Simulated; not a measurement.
The reference is TiC in the rock salt structure (space group Fm-3m, No. 225; a = 4.333 Å; relaxed with 0.1 eV smearing). Axes: x, y, z lie along the cube axes.

Level of theory: Kohn–Sham DFT with the PBE functional, run with PAW and 420 eV plane waves, spin-orbit coupling left out.

Before the change:

Pressure: 0.0 GPa

Now apply this change: tensile biaxial strain of 4.46 % in the plane normal to [110], as in epitaxy on a mismatched substrate; the out-of-plane cell vector and the atoms relax.

Task: Estimate the effect on the pressure.

Result: The pressure (mean of the normal stresses, compression positive) goes from zero to -13.6 GPa.

Task: Estimate the effect on the out-of-plane strain.

Result: The out-of-plane strain comes out as -2.27 %.

Task: How does this affect the energy relative to the base?

Result: The energy rises by 62 meV/atom.

A biaxial case was relaxed in a doubled cell and then solved in the primitive one. Whether these cells are dynamically stable was not tested. All final runs are without spin polarisation.
